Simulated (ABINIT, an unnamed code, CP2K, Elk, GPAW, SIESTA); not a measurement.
**One structure in several programs: the (001) slab of ZrS2 (cut from a parent of space group no. 164; 6 atoms in the cell)**

Self-consistent single point.

```xyz
6
Lattice="3.6600 0.0000 0.0000 -1.8300 3.1697 0.0000 0.0000 0.0000 18.7300" Properties=species:S:1:pos:R:3 pbc="T T T"
Zr     0.0000     0.0000     6.4550
Zr     0.0000     0.0000    12.2750
S      0.0000     2.1131     7.9100
S      1.8300     1.0565     5.0000
S      0.0000     2.1131    13.7300
S      1.8300     1.0565    10.8200
```

Shared settings, as the unnamed code writes them: kpoints.mp_grid.grid = 5 5 1; scf.occupations.method = gaussian; scf.occupations.width = 0.0073 Ry. Potentials and cutoffs stand in the table.

```csv
code,model,largest force (eV/Å),gap on the mesh (eV),cutoff
CP2K,"LDA (Pade form), GPW, DZVP-MOLOPT-SR-GTH basis, GTH-PADE potentials (GTH_POTENTIALS)",0.506,1.019,grid 500 Ry
ABINIT,"LDA (PW92), PAW (JTH v2.0 LDA PAW)",0.494,0.999,21 Ha
SIESTA,"LDA PW92, numerical atomic orbitals DZP, PseudoDojo LDA standard norm-conserving potentials (rewritten from UPF to PSML)",0.379,0.835,grid 400 Ry
unnamed code,"LDA (PW92), default PAW files made with PBE",0.468,1.001,default
GPAW,"LDA (Perdew-Wang 92), GPAW PAW datasets LDA (gpaw-data 1.0.1)",0.510,1.003,600 eV
Elk,"LDA (PW92), all-electron FP-LAPW, Elk's shipped species files, APW+lo basis with extra local orbitals",–,1.010,rgkmax 7.5
```

Size of the force on each atom (eV/Å): Sizes of forces hide their directions.

```
code      Zr1    Zr2     S3     S4     S5     S6
------  -----  -----  -----  -----  -----  -----
CP2K    0.008  0.008  0.405  0.506  0.506  0.405
ABINIT  0.034  0.034  0.383  0.494  0.494  0.383
SIESTA  0.052  0.052  0.133  0.379  0.379  0.133
unnamed  0.034  0.034  0.362  0.468  0.468  0.362
GPAW    0.034  0.034  0.405  0.510  0.510  0.405
```

A dash marks a value that a program does not give, or that is left out as unsure.

Gaps are read on the mesh.

On the unnamed code's run: spin polarisation is off, though cut faces can carry moments; a gap of a slab can lie between surface states.

The spread over the programs that give each value: largest force within 0.131 eV/Å; gap on the mesh within 0.184 eV.

CP2K and SIESTA use small atom-centred bases, whose incompleteness enters pressures, forces and empty levels differently from a plane-wave cutoff. Elk treats all electrons, but the usual bases taken here (sphere radii, linearisation, local orbitals, empty states) were not tested for convergence, so the values are no reference for the others. In the gap, SIESTA (by 0.166) lies more than 0.12 eV from the median of the plane-wave programs. In the force vectors, SIESTA (by 0.250) lies more than 0.08 eV/Å from the median of the plane-wave programs.

The starting cell has typed, rounded lattice constants, without a prior relaxation at this level. The slab is cut from that crystal, and its faces are unrelaxed.

Keys are those of the unnamed code.
